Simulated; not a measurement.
**MoSi2, response to strain**

The reference is MoSi₂ (space group P6_222, No. 180; a = 4.6134 Å, c = 6.6094 Å; a cell from a computed database, its experimental status unchecked). Axes: x lies along a and z along c of the hexagonal cell.

Strains are applied to the cell and any free atomic positions relax; under biaxial strain the out-of-plane vector relaxes too.

Method: PBE (PAW, no SOC), earlier PAW set.

```csv
"biaxial strain, plane normal [001], relaxed out of plane (%)",out-of-plane strain (%)
-4.86,3.22
-4.7,?
-3.6,2.33
-2.29,1.44
0,0.00
```

**Question.** Fit ε⊥ = −νε + γε² (strains in %) to the rows shown and predict the withheld row.

**Answer.** Least squares on the printed values gives ν = 0.60 (the biaxial Poisson response) and γ = 0.013 (largest residual 0.00 %); this predicts 3.11 %, and the run gives 3.11 %, in agreement.

No phonon test of stability was made.
